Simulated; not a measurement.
Cell and atoms of amorphous Hf$_{6}$Nb$_{6}$Ta$_{6}$Ti$_{6}$Zr$_{6}$N$_{15}$:

```
Hf2Nb2Ta2Ti2Zr2N5
1.0
    8.69636     0.00000     0.00000
    0.00000     8.69636     0.00000
    0.00000     0.00000     8.69636
Hf Nb Ta Ti Zr N
6 6 6 6 6 15
Direct
  0.82011   0.96980   0.69042
  0.22986   0.98729   0.29726
  0.62975   0.75201   0.89873
  0.92376   0.53604   0.83324
  0.61564   0.35885   0.92901
  0.05680   0.42622   0.48999
  0.37352   0.24917   0.50293
  0.80493   0.80425   0.23482
  0.09908   0.64979   0.14269
  0.51662   0.07777   0.77588
  0.40616   0.57386   0.05221
  0.19822   0.69100   0.80064
  0.45398   0.52964   0.66863
  0.58408   0.34885   0.29294
  0.25717   0.33352   0.82088
  0.94507   0.20987   0.93995
  0.62389   0.05884   0.08716
  0.73737   0.30445   0.61353
  0.95942   0.88442   0.97380
  0.34621   0.59755   0.37479
  0.82680   0.48245   0.17739
  0.50640   0.80795   0.22304
  0.37984   0.85339   0.59674
  0.11720   0.11189   0.63219
  0.04255   0.77490   0.51200
  0.26993   0.98691   0.95679
  0.69444   0.65279   0.49623
  0.23247   0.30804   0.16674
  0.60078   0.01665   0.43600
  0.90324   0.14983   0.30287
  0.86149   0.67264   0.03576
  0.25425   0.64441   0.57280
  0.83447   0.90342   0.45090
  0.75733   0.25914   0.11190
  0.29433   0.76184   0.18900
  0.17679   0.50367   0.97040
  0.07727   0.08492   0.10834
  0.13792   0.20508   0.40855
  0.60581   0.59749   0.25580
  0.59777   0.86345   0.66311
  0.00687   0.31348   0.71988
  0.81887   0.38557   0.40161
  0.98107   0.79390   0.75294
  0.43840   0.14348   0.26808
  0.49498   0.30439   0.71621
```

All values below come from PBE, scalar-relativistic without spin-orbit coupling (plane waves to 420 eV, PAW). Neutral PBE cell, which sets geometry, pressure and energy: sampling: a 2×2×2 Γ-centred mesh; Fermi-Dirac width 0.1 eV; no spin polarisation, though the count of electrons is odd. The usual formal charges leave 87 electrons over, so the level spacing at the Fermi energy parts defect or band states and needn't be the band gap.

A CHGNet melt-quench gave the starting glass, which DFT then relaxed. N atoms were pushed apart under 1.9 Å during the dynamics, to hinder bonds among them. The hot cell started wider than the set density and was brought back towards it in steps. It is the lowest in DFT energy of 2 quenches. It is a model cell: composition and starting density were chosen by hand, and all elements were melted together. No dispersion term was used. Its density started from a set value of 9.51 and ended at 9.49 g/cm³. The quench (nominally 390 K/ps over its main leg) was far faster than any real one, so the model tends to hold more defects than a real film. One small periodic cell is one sample of the glass; other quenches scatter about these values. The volume was free in the relaxation, at fixed shape.

Give the pressure and the spacing of the highest filled and lowest empty levels.


```json
{
 "Pressure on a 2×2×2 Γ-centred mesh": "0.25 GPa",
 "Largest force and stress component on that mesh (the relaxation ran on one k-point at (1/4, 1/4, 1/4))": "0.35 eV/Å and 6.2 GPa",
 "Level spacing at the Fermi energy on a 2×2×2 Γ-centred mesh (PBE)": "within the smearing (under twice its width)"
}
```

Neighbours within Hf-Hf 3.34 Å, Hf-Nb 3.23 Å, Hf-Ta 3.23 Å, Hf-Ti 3.23 Å, Hf-Zr 3.38 Å, Hf-N 2.82 Å, Nb-Nb 3.12 Å, Nb-Ta 3.12 Å, Nb-Ti 3.12 Å, Nb-Zr 3.27 Å, Nb-N 2.68 Å, Ta-Ta 3.12 Å, Ta-Ti 3.12 Å, Ta-Zr 3.27 Å, Ta-N 2.70 Å, Ti-Ti 3.12 Å, Ti-Zr 3.27 Å, Ti-N 2.66 Å, Zr-Zr 3.41 Å, Zr-N 2.98 Å, N-N 1.70 Å count as bonded. Two cations that share two anions don't count as bonded, nor two that share one unless they lie closer than Hf-Hf 3.25 Å, Hf-Nb 3.15 Å, Hf-Ta 3.15 Å, Hf-Ti 3.15 Å, Hf-Zr 3.28 Å, Nb-Nb 3.04 Å, Nb-Ta 3.04 Å, Nb-Ti 3.04 Å, Nb-Zr 3.18 Å, Ta-Ta 3.04 Å, Ta-Ti 3.04 Å, Ta-Zr 3.18 Å, Ti-Ti 3.04 Å, Ti-Zr 3.18 Å, Zr-Zr 3.32 Å.
